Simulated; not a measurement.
Starting structure for the (100) surface of silicon (p(2x2) alternately buckled dimers; a constructed slab, bottom: dihydride, held).

```xyz
40
Lattice="7.7357 0.0000 0.0000 0.0000 7.7357 0.0000 0.0000 0.0000 30.0000" Properties=species:S:1:pos:R:3 pbc="T T T"
Si     1.9339     0.0000    10.5975
Si     5.8018     0.0000    10.5975
Si     1.9339     3.8679    10.5975
Si     5.8018     3.8679    10.5975
Si     1.9339     1.9339    11.9650
Si     5.8018     1.9339    11.9650
Si     1.9339     5.8018    11.9650
Si     5.8018     5.8018    11.9650
Si     0.0000     1.9339    13.3325
Si     3.8679     1.9339    13.3325
Si     0.0000     5.8018    13.3325
Si     3.8679     5.8018    13.3325
Si     0.0000     0.0000    14.7000
Si     3.8679     0.0000    14.7000
Si     0.0000     3.8679    14.7000
Si     3.8679     3.8679    14.7000
Si     1.9339     0.0000    16.0675
Si     5.8018     0.0000    16.0675
Si     1.9339     3.8679    16.0675
Si     5.8018     3.8679    16.0675
Si     1.9339     1.9339    17.4350
Si     5.8018     1.9339    17.4350
Si     1.9339     5.8018    17.4350
Si     5.8018     5.8018    17.4350
Si     0.0000     1.9339    18.8025
Si     3.8679     1.9339    18.8025
Si     0.0000     5.8018    18.8025
Si     3.8679     5.8018    18.8025
Si     0.7795     0.0000    20.3500
Si     3.0883     0.0000    19.6899
Si     0.7795     3.8679    19.6899
Si     3.0883     3.8679    20.3500
H      3.0709     0.0000     9.6500
H      0.7970     0.0000     9.6500
H      6.9388     0.0000     9.6500
H      4.6648     0.0000     9.6500
H      3.0709     3.8679     9.6500
H      0.7970     3.8679     9.6500
H      6.9388     3.8679     9.6500
H      4.6648     3.8679     9.6500
```

The numbers are results of PBE (plane waves to 420 eV, PAW), not measurements.

Model: 40-atom slab, H8Si32, 10.7 Å thick at the start with caps and adatoms (thin: gaps and levels are the slab's own), 3x3x1 mesh, Fermi-Dirac 0.025 eV, dipole correction, 16 atoms held, the rest relaxed; held to the start's symmetry, so lower structures may exist; no spin, no spin-orbit, no U. Held atoms (counted from 1): 1, 2, 3, 4, 5, 6, 7, 8, 33, 34, 35, 36, 37, 38, 39, 40.

Which atoms move most when this structure relaxes, how far, and what energy is gained?

the energy falls by 0.90 eV. Moves over a fifth of the largest (Å, atoms counted from 1):

```json
[
 {"atom": "Si30", "Δx": "-0.23", "Δy": "0.00", "Δz": "-0.16"},
 {"atom": "Si31", "Δx": "0.23", "Δy": "0.00", "Δz": "-0.16"},
 {"atom": "Si25", "Δx": "0.11", "Δy": "-0.12", "Δz": "0.02"},
 {"atom": "Si26", "Δx": "-0.11", "Δy": "0.12", "Δz": "0.02"},
 {"atom": "Si27", "Δx": "0.11", "Δy": "0.12", "Δz": "0.02"},
 {"atom": "Si28", "Δx": "-0.11", "Δy": "-0.12", "Δz": "0.02"},
 {"atom": "Si21", "Δx": "0.00", "Δy": "0.00", "Δz": "-0.15"},
 {"atom": "Si23", "Δx": "0.00", "Δy": "0.00", "Δz": "-0.15"},
 {"atom": "Si29", "Δx": "-0.14", "Δy": "0.00", "Δz": "-0.05"},
 {"atom": "Si32", "Δx": "0.14", "Δy": "0.00", "Δz": "-0.05"},
 {"atom": "Si22", "Δx": "0.00", "Δy": "0.00", "Δz": "0.14"},
 {"atom": "Si24", "Δx": "0.00", "Δy": "0.00", "Δz": "0.14"},
 {"atom": "Si17", "Δx": "-0.03", "Δy": "0.00", "Δz": "-0.12"},
 {"atom": "Si19", "Δx": "0.03", "Δy": "0.00", "Δz": "-0.12"},
 {"atom": "Si18", "Δx": "-0.03", "Δy": "0.00", "Δz": "0.10"},
 {"atom": "Si20", "Δx": "0.03", "Δy": "0.00", "Δz": "0.10"},
 {"atom": "Si13", "Δx": "-0.07", "Δy": "0.00", "Δz": "-0.01"},
 {"atom": "Si16", "Δx": "0.07", "Δy": "0.00", "Δz": "-0.01"}
]
```

Path of the relaxation:

```
step  E − E_final (eV)  largest force component (eV/Å)
----  ----------------  ------------------------------
1                0.896                           1.149
2                0.113                           0.571
3                0.007                           0.132
4                0.000                           0.019
5                0.000                           0.019
```
